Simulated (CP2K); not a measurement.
**A self-consistent single point of LiAlO₂ (R-3m, 4 atoms in the cell) with CP2K**

Method: PBEsol, GPW, DZVP-MOLOPT-SR-GTH basis, GTH-PBE potentials (GTH_POTENTIALS) (CP2K).

This input was run:

```
&GLOBAL
  PROJECT lialo2
  RUN_TYPE ENERGY_FORCE
  PRINT_LEVEL LOW
&END GLOBAL
&FORCE_EVAL
  METHOD Quickstep
  STRESS_TENSOR ANALYTICAL
  &DFT
    BASIS_SET_FILE_NAME BASIS_MOLOPT
    POTENTIAL_FILE_NAME GTH_POTENTIALS
    &QS
      METHOD GPW
      EPS_DEFAULT 1E-11
    &END QS
    &MGRID
      CUTOFF 450
      REL_CUTOFF 60
      NGRIDS 5
    &END MGRID
    &SCF
      SCF_GUESS ATOMIC
      EPS_SCF 1E-7
      MAX_SCF 100
      ADDED_MOS 4
      &DIAGONALIZATION
        ALGORITHM STANDARD
      &END DIAGONALIZATION
      &MIXING
        METHOD BROYDEN_MIXING
        ALPHA 0.4
        NBUFFER 8
      &END MIXING
    &END SCF
    &KPOINTS
      SCHEME MONKHORST-PACK 9 9 9
    &END KPOINTS
    &XC
      &XC_FUNCTIONAL
        &PBE
          PARAMETRIZATION PBESOL
        &END PBE
      &END XC_FUNCTIONAL
    &END XC
    &PRINT
      &MO
        EIGENVALUES T
        OCCUPATION_NUMBERS T
        NDIGITS 8
        FILENAME mo
        &EACH
          QS_SCF 0
        &END EACH
        ADD_LAST NUMERIC
      &END MO
      &MULLIKEN OFF
      &END MULLIKEN
    &END PRINT
  &END DFT
  &SUBSYS
    &CELL
      A 4.97433800 0.00000000 0.00000000
      B 4.19010000 2.68087700 0.00000000
      C 4.19010000 1.22573200 2.38425800
      PERIODIC XYZ
    &END CELL
    &COORD
      Li       0.00000000     0.00000000     0.00000000
      Al       6.67726900     1.95330450     1.19212900
      O        3.18643283     0.93212863     0.56889111
      O       10.16810517     2.97448037     1.81536689
    &END COORD
    &KIND Li
      BASIS_SET DZVP-MOLOPT-SR-GTH
      POTENTIAL GTH-PBE-q3
    &END KIND
    &KIND Al
      BASIS_SET DZVP-MOLOPT-SR-GTH
      POTENTIAL GTH-PBE-q3
    &END KIND
    &KIND O
      BASIS_SET DZVP-MOLOPT-SR-GTH
      POTENTIAL GTH-PBE-q6
    &END KIND
  &END SUBSYS
  &PRINT
    &FORCES ON
    &END FORCES
    &STRESS_TENSOR ON
    &END STRESS_TENSOR
  &END PRINT
&END FORCE_EVAL
```

Log, with long lists cut:

```
 GLOBAL| Method name                                                        CP2K
 GLOBAL| Project name                                                     lialo2
 GLOBAL| Run type                                                   ENERGY_FORCE

 TOTAL NUMBERS AND MAXIMUM NUMBERS

  Total number of            - Atomic kinds:                                   3
                             - Atoms:                                          4
                             - Shell sets:                                     4
                             - Shells:                                        19
                             - Primitive Cartesian functions:                 19
                             - Cartesian basis functions:                     48
                             - Spherical basis functions:                     45

  Maximum angular momentum of- Orbital basis functions:                        2
                             - Local part of the GTH pseudopotential:          6
                             - Non-local part of the GTH pseudopotential:      2

 SCF PARAMETERS         Density guess:                                    ATOMIC
                        max_scf:                                             100
                        max_diis:                                              4
                        eps_scf:                                        1.00E-07
                        eps_diis:                                       1.00E-01
                        eps_eigval:                                     1.00E-05
                        level_shift [a.u.]:                             0.000000
                        added MOs                                         4    0
                        Mixing method:                            BROYDEN_MIXING
                                                charge density mixing in g-space
                        No outer SCF

 Extrapolation method: initial_guess

 Number of electrons:                                                         18
 Number of occupied orbitals:                                                  9
 Number of molecular orbitals:                                                13

 Number of orbital functions:                                                 45
 Number of independent orbital functions:                                     45

 SCF WAVEFUNCTION OPTIMIZATION

  Step     Update method      Time    Convergence         Total energy    Change
     1 NoMix/Diag. 0.40E+00      -     1.59712316       -42.1243807029 -4.21E+01
     2 Broy./Diag. 0.40E+00      -     0.22812561       -39.5720487980  2.55E+00
     3 Broy./Diag. 0.40E+00      -     0.02211408       -41.9253887851 -2.35E+00
     4 Broy./Diag. 0.40E+00      -     0.03952703       -41.7100019310  2.15E-01
     5 Broy./Diag. 0.40E+00      -     0.00098022       -41.6995937615  1.04E-02
     6 Broy./Diag. 0.40E+00      -     0.00148301       -41.7110442659 -1.15E-02
     7 Broy./Diag. 0.40E+00      -     0.00008711       -41.7103473384  6.97E-04
     8 Broy./Diag. 0.40E+00      -     0.00001647       -41.7101775832  1.70E-04
     9 Broy./Diag. 0.40E+00      -     0.00001208       -41.7102665391 -8.90E-05
    10 Broy./Diag. 0.40E+00      -     0.00000232       -41.7102581889  8.35E-06
    11 Broy./Diag. 0.40E+00      -     0.00000166       -41.7102590005 -8.12E-07
    12 Broy./Diag. 0.40E+00      -     0.00000007       -41.7102589981  2.34E-09

  *** SCF run converged in    12 steps ***

  Electronic density on regular grids:        -17.9999999998        0.0000000002
  Core density on regular grids:               17.9999999998       -0.0000000002
  Total charge density on r-space grids:        0.0000000000
  Total charge density g-space grids:           0.0000000000

  Overlap energy of the core charge distribution:               0.00000000006114
  Self energy of the core charge distribution:                -95.04144280838757
  Core Hamiltonian energy:                                     25.66667201982104
  Hartree energy:                                              37.46454028358421
  Exchange-correlation energy:                                 -9.80002849319681

  Total energy:                                               -41.71025899811800

 ENERGY| Total FORCE_EVAL ( QS ) energy [hartree]            -41.710258938362216

 FORCES| Atomic forces [hartree/bohr]
 FORCES|   Atom     x               y               z               |f|
 FORCES|      1 -4.34658751E-09  4.39060408E-09 -4.04187408E-09   7.38288380E-09
 FORCES|      2  9.08466616E-09 -5.38267611E-08 -2.72242478E-09   5.46558594E-08
 FORCES|      3  6.75646616E-03  1.97644201E-03  1.20630398E-03   7.14222145E-03
 FORCES|      4 -6.75647117E-03 -1.97639263E-03 -1.20629728E-03   7.14221139E-03
 FORCES| Sum    -2.65239775E-10 -5.45012139E-11 -7.05328521E-11
 FORCES| Total atomic force                                       2.79816732E-10

 STRESS| Analytical stress tensor [bar]
 STRESS|                        x                   y                   z
 STRESS|      x        4.40041024102E+04   8.52646072433E+02   5.20984892617E+02
 STRESS|      y        8.52646072433E+02   4.13354907202E+04   1.51793999135E+02
 STRESS|      z        5.20984892617E+02   1.51793999135E+02   4.11786335269E+04
 STRESS| 1/3 Trace                                             4.21727422191E+04
```

The run converged in 12 iterations.

The starting cell comes from a database of computed structures (which also holds hypothetical and non-ambient phases and stackings), without a prior relaxation at this level. Values carry the incompleteness of an atom-centred basis. The potentials were made for another functional than the one used. With a pressure of about 4 GPa the cell is away from its equilibrium volume at this level.

Cost on one core of a shared machine: roughly 4 min.
